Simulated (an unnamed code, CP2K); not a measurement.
An unnamed-code input for a self-consistent single point of LaNiGe3 (I4mm, 5 atoms in the cell) (DFT, LDA (PW92), plane waves, PAW files made with PBE):

Unnamed-code input:
```yaml
crystal:
  lattice:
    - [-2.20741300, 2.20741300, 4.85508900]
    - [2.20741300, -2.20741300, 4.85508900]
    - [2.20741300, 2.20741300, -4.85508900]
  atoms:
    - { symbol: La, position: [0.57190000, 0.57190000, 0.00000000] }
    - { symbol: Ni, position: [0.23409000, 0.23409000, 0.00000000] }
    - { symbol: Ge, position: [0.82993000, 0.32993000, 0.50000000] }
    - { symbol: Ge, position: [0.32993000, 0.82993000, 0.50000000] }
    - { symbol: Ge, position: [0.99096000, 0.99096000, 0.00000000] }
kpoints:
  mp_grid:
    grid: [6, 6, 6]
hamiltonian:
  xc: lda
  pseudopotentials:
    paw: { folder: ./paw }
    kind: paw
scf:
  occupations:
    method: gaussian
    width: 0.2
output:
  forces: true
  eigenvalues: true
  stress: true
```

**Question.** Give the CP2K input for the same structure, mesh, smearing and functional.

**Answer.** One input that does it (others would too):

```
&GLOBAL
  PROJECT bulk
  RUN_TYPE ENERGY_FORCE
  PRINT_LEVEL MEDIUM
&END GLOBAL
&FORCE_EVAL
  METHOD Quickstep
  STRESS_TENSOR ANALYTICAL
  &DFT
    BASIS_SET_FILE_NAME BASIS_MOLOPT
    BASIS_SET_FILE_NAME BASIS_MOLOPT_UCL
    POTENTIAL_FILE_NAME GTH_POTENTIALS
    &QS
      METHOD GPW
      EPS_DEFAULT 1E-11
    &END QS
    &MGRID
      CUTOFF 600
      REL_CUTOFF 50
      NGRIDS 5
    &END MGRID
    &SCF
      SCF_GUESS ATOMIC
      EPS_SCF 1E-7
      MAX_SCF 100
      ADDED_MOS 8
      &DIAGONALIZATION
        ALGORITHM STANDARD
      &END DIAGONALIZATION
      &MIXING
        METHOD BROYDEN_MIXING
        ALPHA 0.2
        NBUFFER 12
        BETA 1.5
      &END MIXING
      &SMEAR ON
        METHOD GAUSSIAN
        SIGMA [eV] 0.2
      &END SMEAR
    &END SCF
    &KPOINTS
      SCHEME MONKHORST-PACK 6 6 6
      GAMMA_CENTERED T
    &END KPOINTS
    &XC
      &XC_FUNCTIONAL PADE
      &END XC_FUNCTIONAL
    &END XC
    &PRINT
      &MO
        EIGENVALUES T
        OCCUPATION_NUMBERS T
        NDIGITS 8
        FILENAME mo
        &EACH
          QS_SCF 0
        &END EACH
        ADD_LAST NUMERIC
      &END MO
      &MULLIKEN ON
      &END MULLIKEN
    &END PRINT
  &END DFT
  &SUBSYS
    &CELL
      A 5.77210800 0.00000000 0.00000000
      B 2.39540600 5.25159600 0.00000000
      C -4.08375700 -2.62579800 3.12175300
      PERIODIC XYZ
    &END CELL
    &COORD
      SCALED
      La       0.57190000     0.57190000     0.00000000
      Ni       0.23409000     0.23409000     0.00000000
      Ge       0.82993000     0.32993000     0.50000000
      Ge       0.32993000     0.82993000     0.50000000
      Ge       0.99096000     0.99096000     0.00000000
    &END COORD
    &KIND La
      BASIS_SET DZVP-MOLOPT-SR-GTH
      POTENTIAL GTH-PADE-q11
    &END KIND
    &KIND Ni
      BASIS_SET DZVP-MOLOPT-SR-GTH
      POTENTIAL GTH-PADE-q18
    &END KIND
    &KIND Ge
      BASIS_SET DZVP-MOLOPT-SR-GTH
      POTENTIAL GTH-PADE-q4
    &END KIND
  &END SUBSYS
  &PRINT
    &FORCES ON
    &END FORCES
    &STRESS_TENSOR ON
    &END STRESS_TENSOR
  &END PRINT
&END FORCE_EVAL
```

Basis settings and potentials, where a program has them, do not carry over. This input uses DFT LDA (Pade form), GPW, DZVP-MOLOPT-SR-GTH basis, GTH-PADE potentials (GTH_POTENTIALS). LDA parametrisations can differ slightly between programs.

The starting cell comes from a database of computed structures (which also holds hypothetical and non-ambient phases and stackings), without a prior relaxation at this level. Its lattice was rescaled by a random factor within 2.5 % of one.
